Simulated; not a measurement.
Start of a relaxation of (GaSb)7/(InSb)7 zinc blende (110) superlattice on InSb (the substrate's cell is 0.3 % off cubic on its mesh, so the two in-plane strains differ):

```xyz
28
Lattice="4.6965 0.0000 0.0000 0.0000 6.6248 0.0000 0.0000 0.0000 31.1472" Properties=species:S:1:pos:R:3 pbc="T T T"
Ga     0.0000     0.0000     0.0000
Sb     2.3482     1.6562     0.0000
Ga     2.3482     3.3124     2.1014
Sb     0.0000     4.9686     2.1014
Ga     0.0000     0.0000     4.2027
Sb     2.3482     1.6562     4.2027
Ga     2.3482     3.3124     6.3041
Sb     0.0000     4.9686     6.3041
Ga     0.0000     0.0000     8.4055
Sb     2.3482     1.6562     8.4055
Ga     2.3482     3.3124    10.5069
Sb     0.0000     4.9686    10.5069
Ga     0.0000     0.0000    12.6082
Sb     2.3482     1.6562    12.6082
In     2.3482     3.3124    14.8330
Sb     0.0000     4.9686    14.8330
In     0.0000     0.0000    17.1813
Sb     2.3482     1.6562    17.1813
In     2.3482     3.3124    19.5295
Sb     0.0000     4.9686    19.5295
In     0.0000     0.0000    21.8777
Sb     2.3482     1.6562    21.8777
In     2.3482     3.3124    24.2260
Sb     0.0000     4.9686    24.2260
In     0.0000     0.0000    26.5742
Sb     2.3482     1.6562    26.5742
In     2.3482     3.3124    28.9224
Sb     0.0000     4.9686    28.9224
```

Calculation: PBE (plane waves to 420 eV, PAW). Scalar-relativistic, without spin–orbit coupling. Its k-point mesh 7×5×1, Fermi–Dirac width 0.01 eV.

Held fixed: cell quantities a, b, angles; free forces relaxed under 0.02 eV/Å.

**Question.** What does it relax into, and how much energy is released?

**Answer.** The energy falls by 0.255 eV, and the end has space group Pmm2, which the start had and the run cannot lower.

```xyz
28
Lattice="4.6965 0.0000 0.0000 0.0000 6.6248 0.0000 0.0000 0.0000 31.3847" Properties=species:S:1:pos:R:3 pbc="T T T"
Ga     0.0000    -0.0057    -0.0364
Sb     2.3482     1.5383    -0.0230
Ga     2.3482     3.2867     2.0855
Sb     0.0000     4.8679     2.0706
Ga     0.0000    -0.0248     4.2105
Sb     2.3482     1.5657     4.2174
Ga     2.3482     3.2863     6.3522
Sb     0.0000     4.8776     6.3522
Ga     0.0000    -0.0248     8.4939
Sb     2.3482     1.5657     8.4870
Ga     2.3482     3.2867    10.6188
Sb     0.0000     4.8679    10.6337
Ga     0.0000    -0.0057    12.7408
Sb     2.3482     1.5383    12.7273
In     2.3482     3.3538    14.9818
Sb     0.0000     5.0472    14.9629
In     0.0000     0.0598    17.3391
Sb     2.3482     1.7208    17.3543
In     2.3482     3.3737    19.7008
Sb     0.0000     5.0277    19.6942
In     0.0000     0.0608    22.0445
Sb     2.3482     1.7130    22.0445
In     2.3482     3.3737    24.3882
Sb     0.0000     5.0277    24.3949
In     0.0000     0.0598    26.7500
Sb     2.3482     1.7208    26.7348
In     2.3482     3.3538    29.1073
Sb     0.0000     5.0472    29.1262
```
